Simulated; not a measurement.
## NaYS2: response to strain

Start from NaYS2 (space group R-3m, No. 166; a model cell).

```
NaYS2
1.0
    1.99217     1.15018     6.68167
   -1.99217     1.15018     6.68167
    0.00000    -2.30036     6.68167
Y Na S
1 1 2
Cartesian
  0.00000   0.00000   0.00000
  0.00000   0.00000  10.02251
  0.00000   0.00000   5.16896
  0.00000   0.00000  14.87606
```

Cartesian axes are those of the cell as printed.

Strains are applied to the cell and any free atomic positions relax; under biaxial strain the out-of-plane vector relaxes too.

The values are results of PBE/PAW, scalar-relativistic without spin-orbit coupling, not measurements.

Notes on the quantities. energy relative to the base: free energy F; pressure: mean of the normal stresses, compression positive.

| case | gap character | volume per atom | energy relative to the base | pressure | band gap |
|---|---|---|---|---|---|
| base | indirect, Γ → F | 22.97 Å³ | 0 meV/atom | 0.00 GPa | 2.32 eV |
| biaxial strain +3.03 %, plane normal [001], relaxed out of plane | indirect, Γ–S₀ (21 % along) → F | 23.88 Å³ | +15 meV/atom | -2.16 GPa | 2.40 eV |
| isotropic strain −0.92 % | indirect, Γ → F | 22.34 Å³ | +2.6 meV/atom | 1.39 GPa | 2.24 eV |
| isotropic strain −0.32 % | indirect, Γ → F | 22.75 Å³ | +0.3 meV/atom | 0.46 GPa | 2.29 eV |
| uniaxial strain ε_yy = +0.99 % | indirect, Γ → Y₂ | 23.19 Å³ | +0.7 meV/atom | -0.49 GPa | 2.33 eV |
| uniaxial strain ε_yy = +2.93 % | indirect, Γ → Y₂ | 23.64 Å³ | +6.2 meV/atom | -1.39 GPa | 2.35 eV |
| uniaxial strain ε_zz = −1.99 % | indirect, Γ → F | 22.51 Å³ | +1.9 meV/atom | 0.79 GPa | 2.32 eV |
| uniaxial strain ε_zz = −1.36 % | indirect, Γ → F | 22.65 Å³ | +0.9 meV/atom | 0.53 GPa | 2.32 eV |
| tensor shear ε_yz = +3.60 % | indirect, Γ → Y₂ | 22.94 Å³ | … | … | … |
| tensor shear ε_yz = +2.25 % | indirect, Γ → Y₂ | 22.95 Å³ | +3.5 meV/atom | 0.14 GPa | 2.28 eV |

Question: Complete the table.

Answer: 
- tensor shear ε_yz = +3.60 %, energy relative to the base: +9.3 meV/atom
- tensor shear ε_yz = +3.60 %, pressure: 0.37 GPa
- tensor shear ε_yz = +3.60 %, band gap: 2.26 eV

No phonon test of stability was made. Labels are those of the standard path for the cell's own space group.
